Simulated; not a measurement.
Start of a relaxation of TiO2-1T on TiO2-1T (facing atoms over hollows or bridges):

```xyz
6
Lattice="2.9770 0.0000 0.0000 -1.4885 2.5782 0.0000 0.0000 0.0000 25.7260" Properties=species:S:1:pos:R:3 pbc="T T T"
O      1.4885     0.8594     9.0000
Ti     0.0000     0.0000    10.1566
O      0.0000     1.7188    11.3132
O      1.4885     0.8594    14.4132
Ti     0.0000     0.0000    15.5698
O      0.0000     1.7188    16.7264
```

Level of theory: PBE+D3(BJ) (plane waves to 420 eV, PAW). Scalar-relativistic, without spin–orbit coupling; the runs are not spin-polarised. Its k-point mesh 12×12×1, Fermi–Dirac width 0.01 eV. A dipole correction is on.

Held fixed: the whole cell; free forces relaxed under 0.012 eV/Å.

Problem. What does it relax into, and how much energy is released?

Solution. The energy falls by 1.326 eV, and the end has space group P-3m1, which the start had and the run cannot lower; the largest move of an atom within the cell is 0.604 Å (O1).

```xyz
6
Lattice="2.9770 0.0000 0.0000 -1.4885 2.5782 0.0000 0.0000 0.0000 25.7260" Properties=species:S:1:pos:R:3 pbc="T T T"
O      1.4885     0.8594     9.6038
Ti     0.0000     0.0000    10.5731
O      0.0000     1.7188    11.5388
O      1.4885     0.8594    14.1876
Ti     0.0000     0.0000    15.1533
O      0.0000     1.7188    16.1226
```
